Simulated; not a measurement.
The reference is Ag2O (space group Pn-3m, No. 224; a = 4.8124 Å).

Structures relaxed with the program, PBE, PAW, cutoff 420 eV, no spin-orbit coupling.

Base:

Simulated powder pattern, Cu Kα, λ = 1.54184 Å (kinematic, ideal powder, no thermal factors, no anomalous dispersion; the 10 strongest lines at most, above 2 %, up to 2θ = 90°):

```json
[
 {"2θ (°)": "32.22", "I/Imax (%)": "100", "hkl": "(111)"},
 {"2θ (°)": "37.37", "I/Imax (%)": "43", "hkl": "(200)"},
 {"2θ (°)": "53.89", "I/Imax (%)": "37", "hkl": "(220)"},
 {"2θ (°)": "64.19", "I/Imax (%)": "38", "hkl": "(311)"},
 {"2θ (°)": "67.41", "I/Imax (%)": "9.6", "hkl": "(222)"},
 {"2θ (°)": "79.70", "I/Imax (%)": "5.6", "hkl": "(400)"},
 {"2θ (°)": "88.58", "I/Imax (%)": "16", "hkl": "(331)"}
]
```

One thing is altered: every lattice vector is shortened by 1.20 %, atoms relaxed at fixed cell.

Q: Where do the lines fall after the change?

A: 
Simulated powder pattern, Cu Kα, λ = 1.54184 Å (kinematic, ideal powder, no thermal factors, no anomalous dispersion; the 10 strongest lines at most, above 2 %, up to 2θ = 90°):

```tsv
2θ (°)	I/Imax (%)	hkl
32.62	100	(111)
37.84	43	(200)
54.59	37	(220)
65.06	37	(311)
68.34	9.5	(222)
80.87	5.5	(400)
89.94	16	(331)
```

The indices refer to the base's conventional cell; one index is shown for lines that coincide.

The cells carry an imposed strain or load. No phonon test of stability was made. No Hubbard U is applied, and correlation can decide whether such a compound is a metal. The final runs are not spin-polarised.
